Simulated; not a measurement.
## MgSe: energy against strain

MgSe (rock salt, Fm-3m, 19.588 Å³/atom at rest) under an equal strain ε in the (111) plane with the normal axis free, as in a coherent film. LDA in a plane-wave DFT program (PAW, default set), 420 eV, 11×11×11 Γ-centred mesh, Fermi-Dirac smearing 0.05 eV; ions are relaxed within the symmetry of each cell.

Here s stands for strain and y for E less E0.

| strain (%) | E less E0 (meV/atom) |
|---|---|
| -2.50 | ? |
| -1.25 | 2.87 |
| -0.83 | 1.25 |
| -0.42 | 0.32 |
| 0.00 | 0.00 |
| 0.42 | 0.31 |
| 0.83 | 1.20 |
| 1.25 | 2.70 |

The 7 complete rows are fitted with a parabola, y against s. Least squares gives y = -0.001 - 0.0532·s + 1.7822·s². Residuals (row less fit): 0.020, -0.021, -0.016, 0.001, 0.019, 0.017, -0.017; standard error 0.023 (degrees of freedom: 4). Twice the quadratic coefficient over the volume, 2 × 1.7822 meV × 10⁴ × 0.1602 / 19.588 Å³, is twice the biaxial elastic modulus of this plane = 292 ± 2 GPa.

Q: What does the fit predict for y at s = -2.50, and how far is the calculated value from it?

A: y = -0.001 - 0.0532 × (-2.50) + 1.7822 × (-2.50)² = 11.271 meV/atom. The calculation gives 11.78 meV/atom, 0.509 meV/atom above the prediction (4.3 % of the range of y in the table). The row lies outside the fitted rows, so this is an extrapolation. From the scatter of the fitted rows alone, a prediction at this place has a standard error of 0.086 meV/atom, so the miss is 5.9 times that.

One order more, fitted to all 13 runs of the series, follows each within 0.01, so the miss is the next term of a smooth law. Rows are the converged runs of the series near zero and its far end; series whose fitted rows scatter by over a few per cent of the range, as at a crossing or softening among them, aren't shown in this form. Most that stay on the fit to the last digits aren't either.
